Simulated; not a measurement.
Si (diamond structure), cut as [110] wire, round, centred on atom, 0.94 nm across, its surface passivated with hydrogen (13 Si and 12 H atoms per period); geometry relaxed with PBE. The relaxation kept the symmetry of its start, so a lower minimum of less symmetry isn't excluded. The period along the axis is held at the bulk value. With PBE the gap on the k-mesh of the run is 1.91 eV. k-points: Γ-centred 1×1×7 mesh; occupations: Fermi-Dirac, 0.020 eV; spin polarisation not allowed. No spin-orbit coupling.

What gap does HSE06 give on the same geometry and mesh?

2.63 eV, wider by 0.71 eV.
